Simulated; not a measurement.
Cost and result by functional for the adsorption energy of F on the 1x1 (111) surface of fcc Au (the real clean face reconstructs), one in a 2x2 cell, started at the site 'hollow Au-Au-Au over Au at depth 4.8 Å', in the program (plane waves, PAW). Single points on the PBE structure, on one kind of machine; costs are rough ratios of the slab run's core time (references not counted) to the cheapest single point. r2SCAN's cost holds its higher cutoff (500 against 420 eV). Differences are taken against r2SCAN for comparison alone: no measured value is at hand, so the table doesn't rank accuracy.

Set-up: 17 atoms, 7.2 Å thick at the start under the adsorbate (thin: gaps and levels are the slab's own); mesh 6x6x1; 0.1 eV smearing; dipole correction on; 8 atoms held, the rest relaxed; held to the start's symmetry, so lower structures may exist; no spin, no spin-orbit, no U, no dispersion correction. At the end it is bonded to 3 Au. In PBE it is, or lies within 0.03 eV of, the lowest of the starts that converged. These notes are the PBE run's. Adsorption energies are against ½ F2(g). A negative adsorption energy means that the adsorbate is more stable on the surface than in its reference.

```csv
functional,relative cost,adsorption energy (eV),less r2SCAN (eV)
RPBE,1,-1.47,0.45
r2SCAN,2,-1.92,0.00
PBE (the relaxed run's value),–,-1.65,0.27
```

The values span 0.45 eV, while the single points' costs differ by a factor of roughly 2. Differences are of unrounded values.

The program is a code for electronic structure.
